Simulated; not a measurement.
Take NbN in the rock salt structure (space group Fm-3m, No. 225; a = 4.4221 Å; relaxed with 0.1 eV smearing) as the base. Axes: x, y, z lie along the cube axes.

Method: DFT with PBE, PAW potentials and a 420 eV plane-wave cutoff, no SOC.

The change: the cell is compressed by 0.49 % along x with no lateral relaxation, atoms relaxed at fixed cell.

Question: How does this affect the stress?

Answer: The stress (xx, yy, zz, yz, xz, xy; compression positive) comes out as (3.3, 0.7, 0.7, 0.0, 0.0, 0.0) GPa.

Question: Predict the new energy relative to the base.

Answer: The energy goes up by 0.5 meV/atom.

Relaxations can't break the symmetry they start with, and stability was not tested.
